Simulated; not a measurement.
Take AlNi in the CsCl type structure (space group Pm-3m, No. 221; a = 2.8930 Å) as the base.

Level of theory: PBE (PAW, no spin-orbit coupling).

One change was made to it. Results:

The density rises by 0.01 g/cm³, from 5.88 g/cm³ to 5.89 g/cm³; the band gap stays zero.

Question: Which of these changes matches the shifts?
A) P = 1.5 GPa
B) P = 0.3 GPa
C) P = 3 GPa
D) P = 7.5 GPa

Answer: B, P = 0.3 GPa. For comparison, the density in the other runs: P = 3 GPa gives 5.98 g/cm³; P = 1.5 GPa gives 5.93 g/cm³; P = 7.5 GPa gives 6.13 g/cm³.

No symmetry-breaking start was tried, so stability is untested. In one run the seeded moments were lost during the SCF. Run without spin polarisation: AlNi.
